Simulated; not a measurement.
Worked example: self-consistent single point of a (101) slab of AlNi (cut from a parent of space group no. 221; 10 atoms in the cell).

Method of the run: PBE, PAW files (plane waves).

```
CELL_PARAMETERS angstrom
      2.85971     0.00000     0.00000
      0.00000     4.04424     0.00000
      0.00000     0.00000    20.08850
ATOMIC_POSITIONS crystal
  Al 0.48421 0.10202 0.29746
  Al 0.50493 0.59845 0.39710
  Al 0.49359 0.08821 0.50252
  Al 0.49030 0.58917 0.60097
  Al 0.52402 0.10466 0.70089
  Ni 0.01651 0.59463 0.29947
  Ni 0.98599 0.09469 0.39820
  Ni 0.00400 0.59777 0.50107
  Ni 0.99167 0.09244 0.60287
  Ni 0.00480 0.59950 0.69946
```

Reference input (self-consistent single point, DFT, PBE, plane waves, PAW files): basis.ecutwfc = 30.9 Ry; kpoints.mp_grid.grid = 7 5 1; hamiltonian.xc = pbe; hamiltonian.pseudopotentials = {kind: paw} (the program's default PAW files); scf.occupations.method = cold; scf.occupations.width = 0.02 Ry; efield.axis = 3; efield.dipole_correction = true. This run's input differs from it in these lines:

Input:
```diff
@@ -27,3 +27,3 @@
 scf:
-  occupations: { method: cold, width: 0.02 Ry }
+  occupations: { method: cold, width: 0.0367 Ry }
 output:
```

Output, abridged:

```
SCF iter   1: F=—  HF=-31895.593179 eV  |F-HF|=—  |Δ(HF+E_count)|=         —  Δρ=1.04e-1  dr2=3.70e1  ethr=3.10e-3  p=-0.000 e·Å  D=-1.70e-6 V/Å  ΔV_dip=0.00 eV  dr2_dipole=4.09e-3  V_vac-E_F(+/−)=9.06/9.06 eV  ⟨swp⟩=10.0  Hψ=5913  notcnv=0
all-band conjugate gradients solve this SCF's bands
efield: sawtooth ramp at fractional position 0.9492 (placed from the atoms, in the widest stretch of the axis that holds none …
   [... lines left out ...]
WARN: efield: at this solve's end the planar-averaged density reaches 6.44e-5 e/Å³ inside the ramp window [0.8994, 0.0990] (bound 1e-5 e/Å³) …
SCF 1 converged in 13 iterations: F = -31890.193514 eV  dr2 = 4.39e-8
Stability not checked (fill_not_monotonic)
Free energy (F): -31890.193514 eV
Internal energy: -31890.313890 eV  (E = F + TS)
E sigma→0 (E₀):  -31890.233639 eV
Entropy (-TS):   0.120376 eV (12.038 meV/atom)
Fermi energy:    4.788674 eV
Dipole field:    D = -0.000388 V/Å  (p = -0.000498 e·Å, saw-weighted, corrected)
Work function:   Φ+ = 4.8891 eV   Φ− = 4.8816 eV
Levels:          The Fermi level and band energies are counted from a zero that moves with the ramp; work functions are not
   [... lines left out ...]
  atom   4  Al     0.17498496     0.15681802     0.30202696
  atom   5  Al    -0.40478617    -0.19838875     0.98585403
  atom   6  Ni    -0.41056561     0.20122741     0.17997889
  atom   7  Ni     0.25290193     0.09766634     0.57308893
  atom   8  Ni    -0.20164421    -0.26091875    -0.27201816
  atom   9  Ni     0.23057281    -0.06626740    -0.58140264
  atom  10  Ni     0.08608199     0.10553433    -0.21675783
```

The run converged in 13 iterations. Against the reference run the free energy goes up by 1.9 meV/atom and the largest force goes from 1.044 to 1.084 eV/Å.

The starting cell comes from a database of computed structures (which also holds hypothetical and non-ambient phases and stackings), without a prior relaxation at this level. The slab is cut from that crystal, and its faces are unrelaxed. Its atoms were displaced at random. Spin polarisation is off. Forces in this geometry exceed 1 eV/Å.
